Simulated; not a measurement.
Band offset of GaN/ZnO (11-20) on GaN by the potential line-up, from a (11-20) superlattice of 7 layers of GaN and 7 of ZnO (both in the wurtzite type), in-plane lattice that of GaN; the cell holds Ga14N14Zn14O14. Offsets are the edge of ZnO less that of GaN.

Methods: PBE (plane waves to 420 eV, PAW); HSE06 (plane waves to 420 eV, PAW). Geometries and values that name no level are of the first. No spin–orbit coupling; PBE gaps are too small against experiment. Its k-point mesh 4×5×1, Fermi–Dirac width 0.01 eV. HSE06 ran on meshes of its own (3×3×1, 4×4×6); its edges and gaps are taken over the mesh and over extra points off it, mostly where PBE has its edges.

```csv
quantity (eV),GaN,ZnO
valence edge over the bulk's mean potential (HSE06),3.312,1.972
conduction edge over the same (HSE06),6.249,4.396
```

In the superlattice the mean electrostatic potential energy in ZnO lies +0.471 eV against that in GaN (PBE).

Q: Work out the offsets and the type of alignment.

A: Valence: 1.972 − (3.312) + (+0.471) = -0.87 eV. Conduction: 4.396 − (6.249) + (+0.471) = -1.38 eV. The junction is type II (staggered).
